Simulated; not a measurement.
Starting structure for CH3 on the (111) surface of silicon (2x1 π-bonded chains, buckling started the other way; a constructed slab, bottom: 2 H on 2 bottom sites), one in a cell of 52 Å², started at the site 'top Si'.

```xyz
40
Lattice="7.7357 0.0000 0.0000 0.0000 6.6994 0.0000 0.0000 0.0000 31.0000" Properties=species:S:1:pos:R:3 pbc="T T T"
Si     0.0000     0.0000    11.1318
Si     3.8679     0.0000    11.1318
Si     1.9339     3.3497    11.1318
Si     5.8018     3.3497    11.1318
Si     0.0000     2.2331    11.9213
Si     3.8679     2.2331    11.9213
Si     1.9339     5.5828    11.9213
Si     5.8018     5.5828    11.9213
Si     0.0000     2.2589    14.2711
Si     3.8679     2.2589    14.2711
Si     1.9339     5.5548    14.2985
Si     5.8018     5.5548    14.2985
Si     1.9339     1.1120    14.9752
Si     5.8018     1.1120    14.9752
Si     0.0000     4.4682    15.1659
Si     3.8679     4.4682    15.1659
Si     1.9339     1.1039    17.2943
Si     5.8018     1.1039    17.2943
Si     0.0000     4.4585    17.5934
Si     3.8679     4.4585    17.5934
Si     0.0000     0.0819    18.1819
Si     3.8679     0.0819    18.1819
Si     1.9339     3.2574    18.2912
Si     5.8018     3.2574    18.2912
Si     0.0000     0.8725    20.4384
Si     3.8679     0.8725    20.4384
Si     1.9339     2.2602    20.5069
Si     5.8018     2.2602    20.5069
Si     0.0000     5.5958    21.7783
Si     3.8679     5.5958    21.7783
Si     1.9339     4.4685    21.2338
Si     5.8018     4.4685    21.2338
H      0.0000     0.0032     9.6284
H      3.8679     0.0032     9.6284
H      1.9339     3.3487     9.6269
H      5.8018     3.3487     9.6269
C      0.0000     5.5958    23.6783
H      1.0300     5.5958    24.0483
H     -0.5150     6.4878    24.0483
H     -0.5150     4.7038    24.0483
```

These are PBE (plane waves to 420 eV, PAW) values and carry that method's errors.

Set-up: 40 atoms, 12.2 Å thick at the start with caps and adatoms under the adsorbate (thin: gaps and levels are the slab's own); mesh 3x3x1; 0.01 eV smearing; dipole correction on; 20 atoms held, the rest relaxed; no symmetry held; spin-polarised, no spin-orbit, no U, no dispersion correction. Held atoms (counted from 1): 1, 2, 3, 4, 5, 6, 7, 8, 9, 10, 11, 12, 13, 14, 15, 16, 33, 34, 35, 36.

Task: Which atoms move most when this structure relaxes, how far, and what energy is gained?

Result: the energy falls by 0.26 eV. The run ends with a moment of 1.0 μB a cell. At the end it is bonded to Si. In PBE it is, or lies within 0.03 eV of, the lowest of the starts that converged. Moves over a fifth of the largest (Å, atoms counted from 1):

| atom | Δx | Δy | Δz |
|---|---|---|---|
| H38 | -0.12 | 1.46 | -0.15 |
| H40 | 0.55 | 0.90 | 0.41 |
| C37 | 0.02 | 0.84 | 0.06 |
| H39 | -0.36 | 0.56 | -0.13 |
| Si32 | -0.01 | -0.04 | 0.51 |
| Si30 | 0.01 | -0.04 | -0.50 |
| Si31 | 0.00 | -0.03 | 0.45 |

Path of the relaxation:

| step | E − E_final (eV) | largest force component (eV/Å) |
|---|---|---|
| 1 | 0.261 | 0.737 |
| 3 | 0.124 | 0.180 |
| 6 | 0.066 | 0.202 |
| 8 | 0.057 | 0.164 |
| 10 | 0.052 | 0.050 |
| 12 | 0.038 | 0.176 |
| 17 | 0.000 | 0.066 |
| 19 | 0.000 | 0.023 |
